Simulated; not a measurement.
## Variants of one calculation on TlBr (Pm-3m, 2 atoms in the cell)

```
CELL_PARAMETERS angstrom
      4.02311     0.00000     0.00000
      0.00000     4.02311     0.00000
      0.00000     0.00000     4.02311
ATOMIC_POSITIONS crystal
  Tl 0.00000 0.00000 0.00000
  Br 0.50000 0.50000 0.50000
```

Base run A: PBE0, default PAW files made with PBE run with an electronic-structure code, self-consistent single point.

Its settings: basis.ecutwfc = 420 eV; kpoints.mp_grid.grid = 6 6 6; hamiltonian.xc = pbe0; hamiltonian.pseudopotentials = {kind: paw} (the program's default PAW files); scf.occupations.method = fixed.

The starting cell comes from a database of computed structures (which also holds hypothetical and non-ambient phases and stackings), without a prior relaxation at this level. Its lattice was rescaled by a random factor within 2.5 % of one. Spin-orbit coupling is off. The program's pressure includes its estimate of the finite-basis (Pulay) stress.

ΔF is the free energy per atom less that of run A. A dash stands where there is no value to compare (another energy zero or no entropy term, no result, no spin, no clean gap, or a mesh too coarse for one). Total energies depend on the potentials, the functional and any Hubbard or dispersion term, so they are compared only between runs that share all of them.

Run A gave: pressure (GPa) 0.09; gap on the mesh (eV) 3.270; k-points 20.

Runs:
- B: hamiltonian.xc: pbe0 → pbe [PBE]
- C: hamiltonian.xc: pbe0 → hse06 [HSE06]
- D: kpoints.mp_grid.grid: 6 6 6 → 5 5 5
- E: kpoints.mp_grid.grid: 6 6 6 → 8 8 8
- F: kpoints.mp_grid.shift: default → 0.5 0.5 0.5
- G: scf.convergence.dr2_threshold: default (1e-07 eV) → 1e-06 eV
- H: scf.mixing.algorithm: default (the program chose MSR1) → anderson; scf.mixing.beta: default → 0.05
- I: scf.mixing.preconditioner: default (the program chose none) → none
- J: basis.precision: default → f64

Question: What does run B change against A?

Answer: The pressure goes from 0.09 to 0.46 GPa and the gap on the mesh goes from 3.270 to 1.939 eV.

Question: What does run F change against A?

Answer: The free energy stays essentially unchanged (within 1 meV/atom), the pressure hardly changes (0.09 to 0.08 GPa) and the gap on the mesh goes from 3.270 to 4.226 eV. The crystal's true gap has not changed: the shifted mesh misses the band edges at the zone boundary, which the unshifted 6 6 6 and 8 8 8 meshes hold. The 5 5 5 mesh of run D misses them too.

```json
[
 {"run": "A", "ΔF (meV/atom)": "0.00", "pressure (GPa)": "0.09", "gap on the mesh (eV)": "3.270", "k-points": "20"},
 {"run": "B", "ΔF (meV/atom)": "–", "pressure (GPa)": "0.46", "gap on the mesh (eV)": "1.939", "k-points": "20"},
 {"run": "C", "ΔF (meV/atom)": "–", "pressure (GPa)": "0.18", "gap on the mesh (eV)": "2.646", "k-points": "20"},
 {"run": "D", "ΔF (meV/atom)": "-0.02", "pressure (GPa)": "0.08", "gap on the mesh (eV)": "4.027", "k-points": "10"},
 {"run": "E", "ΔF (meV/atom)": "-0.13", "pressure (GPa)": "0.08", "gap on the mesh (eV)": "3.267", "k-points": "35"},
 {"run": "F", "ΔF (meV/atom)": "-0.21", "pressure (GPa)": "0.08", "gap on the mesh (eV)": "4.226", "k-points": "10"},
 {"run": "G", "ΔF (meV/atom)": "0.00", "pressure (GPa)": "0.09", "gap on the mesh (eV)": "3.270", "k-points": "20"},
 {"run": "H", "ΔF (meV/atom)": "0.00", "pressure (GPa)": "0.09", "gap on the mesh (eV)": "3.270", "k-points": "20"},
 {"run": "I", "ΔF (meV/atom)": "0.00", "pressure (GPa)": "0.09", "gap on the mesh (eV)": "3.270", "k-points": "20"},
 {"run": "J", "ΔF (meV/atom)": "0.00", "pressure (GPa)": "0.09", "gap on the mesh (eV)": "3.270", "k-points": "20"}
]
```

Left out of this page: 1 run of the series stopped by limits of time or memory.

Keys are those of the program.
